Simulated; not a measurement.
```
CELL_PARAMETERS angstrom
      6.57095     0.00000     0.00000
     -3.28548     5.69061     0.00000
      0.00000     0.00000    30.44300
ATOMIC_POSITIONS crystal
  Se 0.33249 0.16709 0.30420
  Se 0.33333 0.66667 0.30427
  Se 0.83291 0.16540 0.30420
  Se 0.83460 0.66751 0.30420
  W  0.16604 0.33404 0.35963
  W  0.16799 0.83396 0.35963
  W  0.66667 0.33333 0.35918
  W  0.66596 0.83201 0.35963
  Se 0.33493 0.16973 0.41509
  Se 0.33333 0.66667 0.41584
  Se 0.83027 0.16520 0.41509
  Se 0.83480 0.66507 0.41509
  Cu 0.00000 0.00000 0.49805
  Cu 0.14236 0.43101 0.49736
  Cu 0.28866 0.85764 0.49736
  Cu 0.42548 0.28224 0.49561
  Cu 0.56899 0.71134 0.49736
  Cu 0.71776 0.14324 0.49561
  Cu 0.85676 0.57452 0.49561
  Cu 0.80862 0.76169 0.56518
  Cu 0.95307 0.19138 0.56518
  Cu 0.09409 0.61980 0.56481
  Cu 0.23831 0.04693 0.56518
  Cu 0.38020 0.47429 0.56481
  Cu 0.52571 0.90591 0.56481
  Cu 0.66667 0.33333 0.56368
  Cu 0.76190 0.95238 0.63312
  Cu 0.90476 0.38095 0.63278
  Cu 0.04762 0.80952 0.63312
  Cu 0.19048 0.23810 0.63312
  Cu 0.33333 0.66667 0.63261
  Cu 0.47619 0.09524 0.63278
  Cu 0.61905 0.52381 0.63278
  Cu 0.00000 0.00000 0.70186
  Cu 0.14286 0.42857 0.70162
  Cu 0.28571 0.85714 0.70162
  Cu 0.42857 0.28571 0.70172
  Cu 0.57143 0.71429 0.70162
  Cu 0.71429 0.14286 0.70172
  Cu 0.85714 0.57143 0.70172
```

Method: PBE+D3(BJ) (plane waves to 420 eV, PAW). Scalar-relativistic, without spin–orbit coupling; with elements this heavy it can move edges by tenths of an eV. Its k-point mesh 6×6×1, Fermi–Dirac width 0.05 eV. A dipole correction is on.

**Question.** Name the layers and their stacking, and give its binding and band alignment.

**Answer.** Cu-slab (√7×√7) on WSe2 (2×2), started at antiparallel, no shift (WSe2 trigonal-prismatic (1H); layers strained to one cell); the local minimum reached from a spacing of 2.9 Å, and another start can end elsewhere.
step of the vacuum level across the stack (top less bottom): +0.91 eV
in-plane strain of Cu-slab against the same thin slab relaxed alone: -0.2 %
interaction energy of the frozen layers: -78.0 meV/Å²
interaction energy without the D3 term at this geometry: -3.5 meV/Å²
work functions of the lower and upper faces: 4.06 and 4.97 eV
estimate of the barrier from a rigid shift of the sheet's edges: withheld, since binding this strong or this close can mix the sheet's bands with the metal's
work function of the free Cu-slab face: 4.94 eV
electron barrier by the Schottky–Mott rule, from the layers frozen as in the stack: 1.52 eV
